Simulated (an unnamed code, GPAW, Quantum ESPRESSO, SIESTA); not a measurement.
**Code comparison for TaF3 (Pm-3m, 4 atoms in the cell)**

Self-consistent single point.

```
CELL_PARAMETERS angstrom
      4.16665     0.00000     0.00000
      0.00000     4.16665     0.00000
      0.00000     0.00000     4.16665
ATOMIC_POSITIONS crystal
  Ta 0.00000 0.00000 0.00000
  F  0.00000 0.50000 0.00000
  F  0.50000 0.00000 0.00000
  F  0.00000 0.00000 0.50000
```
Moments meant for the start (each program seeds them in its own way; μB, in the order of the atoms Ta F F F): 1.0 0.0 0.0 0.0.

Shared settings, as the unnamed code writes them: kpoints.mp_grid.grid = 4 4 4; scf.occupations.method = gaussian; scf.occupations.width = 0.02 Ry. Potentials and cutoffs stand in the table.

| code | model | pressure (GPa) | size of the net moment (μB/atom) | cutoff |
|---|---|---|---|---|
| GPAW | PBEsol, GPAW PAW datasets PBEsol (made by gpaw-setup) | – | 0.49 | 950 eV |
| SIESTA | GGA PBEsol, numerical atomic orbitals DZP, PseudoDojo PBEsol standard norm-conserving potentials (rewritten from UPF to PSML) | -6.23 | 0.48 | grid 350 Ry |
| Quantum ESPRESSO | PBEsol, PseudoDojo standard norm-conserving (PBESOL) pseudopotentials | -4.17 | 0.49 | 85 Ry |
| unnamed code | PBEsol, PAW files made with PBE | -4.14 | 0.49 | 30.9 Ry |

A dash marks a value that a program does not give, or that is left out as unsure.

On the unnamed code's run: spin-orbit coupling is off. With one magnetic atom in the cell only a parallel order is possible.

The spread over the programs that give each value: pressure within 2.09 GPa; size of the net moment within 0.01 μB/atom.

SIESTA uses small atom-centred bases, whose incompleteness enters pressures, forces and empty levels differently from a plane-wave cutoff. The unnamed code's pressure is given at a fixed set of plane waves, as the other plane-wave codes print theirs; with its correction for the finite basis it is -3.84 GPa (the shift of 0.30 GPa shows how far the cutoff is from converged). The pressure of GPAW is left out: its cutoff lies under the one at which its stress was checked. In the pressure, SIESTA (by 2.07) lies more than 1 GPa from the median of the plane-wave programs.

On the denser 9 9 9 mesh SIESTA ended without a moment, at a pressure of -8.86 GPa. That is another magnetic state than the one in the table, so the change in its pressure is not an effect of the mesh alone, and the agreement on the coarse 4 4 4 mesh does not settle which state is the ground state.

The starting cell comes from a database of computed structures (which also holds hypothetical and non-ambient phases and stackings), without a prior relaxation at this level.

Keys are those of the unnamed code.
